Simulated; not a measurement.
Functionals compared on the (10-11) surface of Ti3Al in its 1x1 cell (cut with top plane 2 Ti, bottom plane 2 Ti), outermost plane spacing 1.12 Å in the ideal cut, in the program (plane waves, PAW). The structure was relaxed with PBE; the other rows are single points on it, each with its references at the same level. Cutoff 420 eV (500 eV for r2SCAN).

Model: 32-atom slab, Al8Ti24, 13.1 Å thick at the start, 7x6x1 mesh, Fermi-Dirac 0.1 eV, dipole correction, all atoms relaxed; held to the part of the start's symmetry that mesh and held atoms allow; no spin, no spin-orbit, no U. These notes are the PBE run's.

| functional | surface energy (J/m²) | work function of the top face (eV) | rough cost of the single point |
|---|---|---|---|
| PBE | 2.20 | 3.53 | – |
| LDA | 2.45 | 3.77 | very roughly 6 core-minutes |
| PBEsol | 2.39 | 3.60 | around 6 core-minutes (rough) |
| RPBE | 2.06 | 3.39 | very roughly 6 core-minutes |
| r2SCAN | … | … | roughly 12 core-minutes |

Problem. Some entries are withheld; supply them.

Solution. 
- r2SCAN, surface energy (J/m²): 2.39
- r2SCAN, work function of the top face (eV): 3.50

The program is a code for electronic structure.
